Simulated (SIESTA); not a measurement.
SIESTA run on HfO₂ (Imm2, 3 atoms in the cell): self-consistent single point.

Computed with GGA PBE, numerical atomic orbitals DZP, PseudoDojo PBE standard norm-conserving potentials (rewritten from UPF to PSML) in SIESTA.

The change in words: 1 x 1 x 1 supercell, one O atom moved by 0.02 angstrom along z. Reference geometry:
```yaml
crystal:
  lattice:
    - [0.00000, 2.53238, 2.53238]
    - [2.53238, 0.00000, 2.53238]
    - [2.53238, 2.53238, 0.00000]
  atoms:
    - { symbol: Hf, position: [0.00000, 0.00000, 0.00000] }
    - { symbol: O, position: [0.25000, 0.25000, 0.25000] }
    - { symbol: O, position: [0.75000, 0.75000, 0.75000] }
```

Reference input (self-consistent single point, DFT, GGA PBE, numerical atomic orbitals DZP, PseudoDojo PBE standard norm-conserving potentials (rewritten from UPF to PSML)): XC.functional = GGA; XC.authors = PBE; potentials = PseudoDojo PBE standard; PAO.BasisSize = DZP; PAO.EnergyShift = 0.01 Ry; MeshCutoff = 350 Ry; kgrid.MonkhorstPack = 4 4 4; OccupationFunction = FD; ElectronicTemperature = 20 meV; MaxSCFIterations = 150; SCF.Mixer.Method = Pulay; SCF.Mixer.Weight = 0.1. This run's input differs from it in these lines:

```diff
@@ -20,3 +20,3 @@
      0.250000000    0.250000000    0.250000000  2
-     0.750000000    0.750000000    0.750000000  2
+     0.753949000    0.753949000    0.746051000  2
 %endblock AtomicCoordinatesAndAtomicSpecies
```

The program printed (abridged):

```
        iscf     Eharris(eV)        E_KS(eV)     FreeEng(eV)     dDmax    Ef(eV) dHmax(eV)
   scf:    1    -2424.856612    -2433.755818    -2433.755818  1.472632 -5.145367  9.298092
   scf:    2    -2438.659851    -2436.332417    -2436.332417  0.084672 -5.924890  6.925723
   scf:    3    -2440.141166    -2439.494647    -2439.494647  0.301782 -1.837116  1.102548
   scf:    4    -2438.233110    -2439.104033    -2439.104033  0.125848 -4.797730  2.558535
   scf:    5    -2439.542181    -2439.550120    -2439.550120  0.136698 -2.903903  0.512365
   scf:    6    -2439.579650    -2439.567640    -2439.567640  0.017181 -2.722781  0.204497
   scf:    7    -2439.571292    -2439.570436    -2439.570436  0.009229 -2.684035  0.001829
   scf:    8    -2439.570436    -2439.570436    -2439.570436  0.000046 -2.684398  0.001215
   scf:    9    -2439.570436    -2439.570436    -2439.570436  0.000033 -2.684722  0.000560
SCF Convergence by DM+H criterion
max |DM_out - DM_in|         :     0.0000326127
max |H_out - H_in|      (eV) :     0.0005601945
SCF cycle converged after 9 iterations

Using DM_out to compute the final energy and forces

siesta: E_KS(eV) =            -2439.5704

siesta: E_KS - E_eggbox =     -2439.5704

siesta: Atomic forces (eV/Ang):
     1    0.000015    0.000015    0.090285
     2    0.000147    0.000147    0.171990
     3   -0.000192   -0.000192   -0.265710
   Tot   -0.000030   -0.000030   -0.003435
   Max    0.265710
   Res    0.109714    sqrt( Sum f_i^2 / 3N )
   Max    0.265710    constrained

Stress tensor Voigt[x,y,z,yz,xz,xy] (kbar):      -56.08      -56.08      -55.50        0.01        0.01       -9.91
(Free)E + p*V (eV/cell)    -2438.4375
Target enthalpy (eV/cell)    -2439.5704

   [... lines left out ...]
siesta: FreeEng =     -2439.570436
siesta: Cell volume =         32.480045 Ang**3
siesta:          55.88508819         68.90804620  kBar
   [... lines left out ...]
              0.007   0.007   0.007   0.007   0.007
   3  6.645   1.764  -0.010   1.775   1.775   1.775  -0.156  -0.156  -0.156
              0.007   0.007   0.007   0.007   0.007

mulliken: Qtot =       24.000

Mulliken Atomic Populations:
Atom #   charge [q] valence [e]  Species
     1     1.290869   10.709131  Hf
     2    -0.645558    6.645558  O
     3    -0.645311    6.645311  O
 Total     0.000000
```

The run converged in 9 iterations. Against the reference run the free energy is nearly the same (within 1 meV/atom), the pressure moves little (5.62 to 5.59 GPa), the largest force goes from 0.000 to 0.266 eV/Å and the gap on the mesh stays at 3.686 eV.

The starting cell has typed, rounded lattice constants, without a prior relaxation at this level. Its lattice was rescaled by up to half a per cent. For this run, on top of that: 1 x 1 x 1 supercell, one O atom moved by 0.02 angstrom along z. Spin-orbit coupling is off. Values carry the incompleteness of an atom-centred basis. With a pressure of about 6 GPa the cell is away from its equilibrium volume at this level.

Cost on one core of a shared machine: roughly 30 s.
